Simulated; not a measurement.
A relaxation of the atoms of a single layer of WS2 with vacuum around it (P3m1, 3 atoms in the cell) with the program. The cell is held fixed.

Method of the run: LDA (PW92), default PAW files made with PBE (plane waves).

The change in words: one atom moved by 0.15 angstrom; relax: default → atoms; relax.f_tol: default → 0.005 eV/Å. Reference geometry:
```xyz
3
Lattice="3.1676 0.0000 0.0000 -1.5838 2.7432 0.0000 0.0000 0.0000 16.8658" Properties=species:S:1:pos:R:3 pbc="T T T"
W      0.0000     0.0000     0.0000
S      0.0000     1.8288    15.3142
S      0.0000     1.8288     1.5517
```

Reference input (self-consistent single point, DFT, LDA (PW92), plane waves, default PAW files made with PBE): basis.ecutwfc = 420 eV; kpoints.mp_grid.grid = 9 9 2; hamiltonian.xc = lda; hamiltonian.pseudopotentials = {kind: paw} (the program's default PAW files); scf.occupations.method = fixed. This run's input differs from it in these lines:

```diff
@@ -6,3 +6,3 @@
   atoms:
-    - { symbol: W, position: [0.00000000, 0.00000000, 0.00000000] }
+    - { symbol: W, position: [0.00000000, 0.00000000, 0.00889400] }
     - { symbol: S, position: [0.33333300, 0.66666700, 0.90800000] }
@@ -18,2 +18,4 @@
   occupations: { method: fixed }
+relax:
+  f_tol: 0.005
 output:
```

Output (repeated stretches shortened):

```
   [... SCF lines of the steps left out ...]
relax step   1: F+E_penalty+E_count = -11871.19886037 eV  Δ(F+E_penalty+E_count) = +0.000e0 eV  max|allowed force component| = 4.822e0 eV/Å  Δτ_max = 0.0000 Å  (8 SCF iters, dr2 threshold 6.25e-7 eV, accepted)
relax step   2: F+E_penalty+E_count = -11871.50899668 eV  Δ(F+E_penalty+E_count) = -3.101e-1 eV  max|allowed force component| = 1.623e0 eV/Å  Δτ_max = 0.1307 Å  (7 SCF iters, dr2 threshold 1.00e-4 eV, accepted)
relax step   3: F+E_penalty+E_count = -11871.56215531 eV  Δ(F+E_penalty+E_count) = -5.316e-2 eV  max|allowed force component| = 2.477e-1 eV/Å  Δτ_max = 0.0572 Å  (6 SCF iters, dr2 threshold 1.00e-4 eV, accepted)
relax step   4: F+E_penalty+E_count = -11871.56516101 eV  Δ(F+E_penalty+E_count) = -3.006e-3 eV  max|allowed force component| = 2.489e-2 eV/Å  Δτ_max = 0.0130 Å  (5 SCF iters, dr2 threshold 3.83e-6 eV, accepted)
relax step   5: F+E_penalty+E_count = -11871.56517797 eV  Δ(F+E_penalty+E_count) = -1.696e-5 eV  max|allowed force component| = 3.377e-4 eV/Å  Δτ_max = 0.0008 Å  (5 SCF iters, accepted)
the relaxation is at rest under the 6 symmetry operations that the run kept from its start: a minimum is not shown …
Stability not checked: this state was not tested for a lower state beside it, because too few of the mixer's solves of this state at the end of the SCF gave a …
Free energy (F): -11871.565178 eV
Internal energy: -11871.565178 eV  (E = F + TS)
E sigma→0 (E₀):  -11871.565178 eV
Fermi energy:    0.125553 eV
--- Forces (eV/Å), atoms counted from 1 ---
  atom   1  W      0.00000000     0.00000000    -0.00000301
  atom   2  S      0.00000000    -0.00000000     0.00009103
   [... lines left out ...]
  F+E_penalty+E_count = -11871.56517797 eV   max|allowed force component| = 3.377e-4 eV/Å
  atoms:
    - { symbol: W, position: [3.6332915336049626e-17, 3.154640448940243e-17, 0.002964745834854974] }
    - { symbol: S, position: [0.33333333333333337, 0.6666666666666667, 0.9113540629940377] }
    - { symbol: S, position: [0.33333333333333337, 0.6666666666666667, 0.0945751911711074] }
```

The run converged. 

Summary of the result:
Free energy E − TS (on the zero of these files): -11871.5652 eV
Top of the valence band (on the code's own zero): 0.13 eV
Gap on the k-point mesh: 1.76 eV
Pressure: -0.97 GPa (averaged over the whole cell, vacuum included, so it depends on the cell's height and isn't a bulk pressure)
Relaxation steps: 5

The starting cell comes from a database of computed structures (which also holds hypothetical and non-ambient phases and stackings), without a prior relaxation at this level. Its lattice was rescaled by up to half a per cent. For this run, on top of that: one atom moved by 0.15 angstrom. Spin-orbit coupling is off. The relaxation keeps the symmetry of its start, so its end need not be a minimum. The program's pressure includes its estimate of the finite-basis (Pulay) stress.

Cost on one core of a shared machine: roughly 40 s.

Keys are those of the program.
